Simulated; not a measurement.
Given:

Host crystal: corundum, with a band gap (PBE, scalar-relativistic without spin-orbit coupling).

End structure of F on the 1x1 (0001) surface of corundum (cut with top plane Al), one in a 1x1 cell, started at the site 'bridge O-O (span 2.6 Å)':

```xyz
21
Lattice="4.8088 0.0000 0.0000 -2.4044 4.1645 0.0000 0.0000 0.0000 27.5000" Properties=species:S:1:pos:R:3 pbc="T T T"
Al     2.4044     1.3882    10.3794
O      1.5165     2.8397    10.4714
O     -0.8131     4.0580    10.4714
O     -0.7034     1.4313    10.4714
Al     0.0000     0.0000    11.3378
Al     0.0000     2.7763    11.6260
O      0.7586     1.2920    12.6382
O     -1.6648     2.8615    12.6382
O      3.3105     0.0110    12.6382
Al     2.4044     1.3882    13.5359
Al    -0.0007    -0.0007    13.9926
O      3.8876     1.3935    14.8384
O      1.6554     2.6696    14.8394
O      1.6665     0.0979    14.8382
Al    -0.0021     2.7745    15.8618
Al     2.4020     1.3835    16.1617
O      0.7771     4.1115    16.9748
O      0.7654     1.4264    16.9719
O     -1.5539     2.7806    16.9718
Al    -0.0044    -0.0033    17.7558
F     -2.4024     4.1618    19.4036
```

Slab: 21 atoms, 6.7 Å thick at the start under the adsorbate (thin: gaps and levels are the slab's own); k 6x6x1, smearing 0.01 eV, dipole-corrected; single point; no symmetry held, on the structure that PBE left; spin-polarised, ending with about 1.0 μB a cell, a value that depends on the mesh; orders that need a larger cell were not tried, no spin-orbit, no U, no dispersion correction. The slab shows no gap over 0.04 eV on its mesh. The program's check for a lower electronic state was not made. At the end it is bonded to Al. In PBE it is, or lies within 0.03 eV of, the lowest of the starts that converged; the order may differ at this level.

A negative adsorption energy means that the adsorbate is more stable on the surface than in its reference.

### Question
Estimate the work function of the top face that r2SCAN, at the PBE geometry and the start's symmetry run with an electronic-structure code returns for this input.

### Answer
10.29 eV

### Question
What change of the step from the bottom to the top vacuum level, against the clean slab does r2SCAN, at the PBE geometry and the start's symmetry give?

### Answer
3.73 eV

### Question
Estimate the adsorption energy against ½ F2(g) at the same level that r2SCAN, at the PBE geometry and the start's symmetry returns for this input.

### Answer
-2.21 eV
